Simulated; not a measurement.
The reference is BN in the zinc blende structure (space group F-43m, No. 216; a = 3.6247 Å). Axes: x, y, z lie along the cube axes.

Structures relaxed with PBE, without spin-orbit coupling.

Base:

Simulated powder pattern, Co Kα, λ = 1.79026 Å (kinematic, ideal powder, no thermal factors, no anomalous dispersion; the 8 strongest lines at most, above 2 %, up to 2θ = 90°):

```tsv
2θ (°)	I/Imax (%)	hkl
50.65	100	(111)
59.20	4.8	(200)
88.61	41	(220)
```

The change: tensile biaxial strain of 0.50 % in the plane normal to [001], as in epitaxy on a mismatched substrate; the out-of-plane cell vector and the atoms relax.

Task: Where do the lines fall after the change?

Result: 
Simulated powder pattern, Co Kα, λ = 1.79026 Å (kinematic, ideal powder, no thermal factors, no anomalous dispersion; the 8 strongest lines at most, above 2 %, up to 2θ = 90°):

```tsv
2θ (°)	I/Imax (%)	hkl
50.51	100	(111)
58.87	3.2	(200)
88.06	14	(202)
88.46	27	(220)
```

The indices refer to the base's conventional cell; one index is shown for lines that coincide. The space group is now I-4m2 (No. 119).

No phonon test of stability was made.
